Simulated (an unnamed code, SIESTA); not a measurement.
## Code comparison for SnO (P4/nmm, 4 atoms in the cell)

Self-consistent single point.

```
CELL_PARAMETERS angstrom
      3.81370     0.00000     0.00000
      0.00000     3.81370     0.00000
      0.00000     0.00000     4.88691
ATOMIC_POSITIONS crystal
  Sn 0.00000 0.50000 0.23537
  Sn 0.50000 0.00000 0.76463
  O  0.50000 0.50000 0.00000
  O  0.00000 0.00000 0.00000
```

Shared settings, as the unnamed code writes them: kpoints.mp_grid.grid = 5 5 4; magnetization.spin_orbit = true; scf.occupations.method = fermi_dirac; scf.occupations.width = 0.0007 Ry. Potentials and cutoffs stand in the table.

```csv
code,model,pressure (GPa),largest force (eV/Å),gap on the mesh (eV),cutoff
unnamed code,"PBE with spin-orbit coupling, default PAW files",3.60,0.368,0.549,default
SIESTA,"GGA PBE with spin-orbit coupling, numerical atomic orbitals DZP, PseudoDojo PBE fully relativistic norm-conserving potentials (rewritten from UPF to PSML)",–,0.805,0.561,grid 300 Ry
```

A dash marks a value that a program does not give, or that is left out as unsure.

Gaps are read on the mesh.

The spread over the programs that give each value: largest force within 0.437 eV/Å; gap on the mesh within 0.012 eV.

SIESTA uses small atom-centred bases, whose incompleteness enters pressures, forces and empty levels differently from a plane-wave cutoff.

The starting cell comes from a database of computed structures (which also holds hypothetical and non-ambient phases and stackings), without a prior relaxation at this level.

Keys are those of the unnamed code.
